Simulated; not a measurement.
Input and output of a relaxation of cell and atoms for Mn3ZnN (Pm-3m, 5 atoms in the cell).

Method: PBEsol, default PAW files made with PBE (plane waves).

```yaml
crystal:
  lattice:
    - [3.93628, 0.00000, 0.00000]
    - [0.00000, 3.93628, 0.00000]
    - [0.00000, 0.00000, 3.93628]
  atoms:
    - { symbol: Mn, position: [0.50000, 0.00000, 0.50000], spin: 4.0 }
    - { symbol: Mn, position: [0.00000, 0.50000, 0.50000], spin: 4.0 }
    - { symbol: Mn, position: [0.50000, 0.50000, 0.00000], spin: 4.0 }
    - { symbol: Zn, position: [0.00000, 0.00000, 0.00000] }
    - { symbol: N, position: [0.50000, 0.50000, 0.50000] }
```
(The spins are starting values, not results.)

Reference input (self-consistent single point, DFT, PBEsol, plane waves, default PAW files made with PBE): basis.ecutwfc = 30.9 Ry; kpoints.mp_grid.grid = 7 7 7; hamiltonian.xc = pbesol; hamiltonian.pseudopotentials = {kind: paw} (the program's default PAW files); magnetization.spin_polarized = true; scf.occupations.method = gaussian; scf.occupations.width = 0.01 Ry. This run's input differs from it in these lines:

```diff
@@ -23,2 +23,4 @@
   occupations: { method: gaussian, width: 0.01 Ry }
+relax:
+  cell: { p_target: 5.0 GPa }
 output:
```

Log, with long lists cut:

```
   [... SCF lines of the steps left out ...]
relax step   1: F+E_penalty+E_count = -15266.40561382 eV  Δ(F+E_penalty+E_count) = +0.000e0 eV  max|allowed force component| = 4.765e-29 eV/Å  Δτ_max = 0.0000 Å  P = -14.388 GPa  Ω = 60.990 Å³  (13 SCF iters, dr2 threshold 1.00e-7 eV, accepted)
relax step   2: F+E_penalty+E_count = -15266.89039364 eV  Δ(F+E_penalty+E_count) = -4.848e-1 eV  max|allowed force component| = 4.891e-29 eV/Å  Δτ_max = 0.0000 Å  P = -15.614 GPa  Ω = 56.309 Å³  energy of the carried Pulay correction = +6.356e-3 eV  [...]
   [... lines left out ...]
relax step   7: F+E_penalty+E_count = -15267.11681392 eV  Δ(F+E_penalty+E_count) = +1.215e-3 eV  max|allowed force component| = 1.053e-29 eV/Å  Δτ_max = 0.0000 Å  P = +4.999 GPa  Ω = 50.722 Å³  energy of the carried Pulay correction = +6.607e-5 eV  [...]
relax step   8: F+E_penalty+E_count = -15267.11670552 eV  Δ(F+E_penalty+E_count) = +1.084e-4 eV  max|allowed force component| = 2.630e-29 eV/Å  Δτ_max = 0.0000 Å  P = +4.997 GPa  Ω = 50.722 Å³  stress off target by 2.58e-3 GPa  SCF on the basis [...]
basis re-selected at this cell: Δ(F+E_penalty+E_count) = +1.084e-4 eV, ΔP = -0.002 GPa vs the last step
the relaxation is at rest under the 48 symmetry operations that the run kept from its start: a minimum is not shown …
the relaxation's final electronic state is not compared with the one that a single-point calculation of its input finds at the relaxed geometry …
Magnetization: 3.5999 μB (32.8000 up, 29.2000 down)
   [... lines left out ...]
Absolute magnetization: 3.9489 μB (∫|ρ↑−ρ↓|, with the PAW one-centre terms)
Free energy (F): -15267.116706 eV
Fermi energy:    17.744158 eV
  cell:  # Å, volume = 50.7222 Å³
   [... lines left out ...]
    - [9.348784938379706e-34, 1.2839532962581572e-34, 3.7016846762160798]
  atoms:
    - { symbol: Mn, position: [0.5, 1.0193268998781647e-36, 0.5] }
    - { symbol: Mn, position: [-9.072009408922908e-36, 0.5, 0.5] }
    - { symbol: Mn, position: [0.5, 0.5, -5.096634499426198e-37] }
    - { symbol: Zn, position: [1.1314528588673209e-35, -7.135288299157626e-36, 5.096634499413188e-37] }
    - { symbol: N, position: [0.5, 0.5, 0.5] }
```

The run converged. 

Summary of the result:
Free energy E − TS (on the zero of these files): -15267.1167 eV
Fermi level (on the code's own zero): 17.74 eV
Pressure: 5.00 GPa
Size of the cell's spin moment: 3.60 μB
Final cell: a = 3.7017 Å, b = 3.7017 Å, c = 3.7017 Å, α = 90.00°, β = 90.00°, γ = 90.00°
Final volume per atom: 10.14 Å³
Relaxation steps: 8

The starting cell comes from a database of computed structures (which also holds hypothetical and non-ambient phases and stackings), without a prior relaxation at this level. Its lattice was rescaled by a random factor within 2.5 % of one. The magnetic order is ferromagnetic, as reached from the typed start; others were not searched systematically. Real Mn3ZnN orders as a non-collinear antiferromagnet at low temperature, so the cell, moment and energy here are those of a ferromagnetic state, not of the ground state. The relaxation keeps the symmetry of its start, so its end need not be a minimum. The program's pressure includes its estimate of the finite-basis (Pulay) stress.

Cost on one core of a shared machine: roughly 40 s.

Keys are those of the program.
